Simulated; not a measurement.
Structures of equal composition on the (111) surface of silicon (Si plane on top): (√3x√3)R30° Pb adatom at H3; (√3x√3)R30° Pb adatom at T4. The slabs share one bottom face, and each structure is named by its start. These are constructed structures in small cells; real faces may alloy, dewet or reconstruct in larger ones, and not all known structures of the face are among them. Slabs of about 13 Å with all that they carry, Fermi-Dirac smearing of 0.025 eV. Bottom of the slabs: F caps. Relaxed from the named starts with such symmetry as they have, on meshes of like density; energies extrapolated to zero smearing; no spin-orbit coupling, no U. Spin-polarised runs, if any, are marked in brackets, and their order is one that fits the cell; the others ran without spin. Where a second, spin-polarised start was run, the lower counts.

Computed with PBE (plane waves to 420 eV, PAW).

Put the candidates in order of energy per 1x1 cell, lowest first, for PBE.

(√3x√3)R30° Pb adatom at T4 (0.000 eV [spin start, no net moment], no gap over 0.04 eV on the mesh), (√3x√3)R30° Pb adatom at H3 (0.113 eV [spin start, no net moment], no gap over 0.04 eV on the mesh)
